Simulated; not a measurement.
The parent structure is KNbO₃ in the cubic perovskite structure (space group Pm-3m, No. 221; a = 3.986 Å). Axes: x, y, z lie along the cube axes.

Modification: uniaxial strain ε_zz = −0.75 %, all other strain components held at zero, atoms relaxed at fixed cell.

Levels (PAW): PBEsol (420 eV, scalar-relativistic without spin-orbit coupling); r2SCAN (500 eV, no spin-orbit coupling); HSE06 (420 eV, without spin-orbit coupling).

At the geometry relaxed with PBEsol, these levels gave the following band gaps, in shuffled order: (a) 2.85 eV, (b) 1.53 eV, (c) 1.97 eV.

Match each gap to its level.

(a) HSE06; (b) PBEsol; (c) r2SCAN.

Single points use the geometry relaxed with PBEsol. HSE06 was sampled on its mesh, a few special points and the semilocal edge points, so its gap is an upper bound. Stability against distortions was not tested. Many cubic perovskites are stable only at high temperature; tilts and polar distortions were not tested. This is not the structure that KNbO3 has at room temperature and ambient pressure.
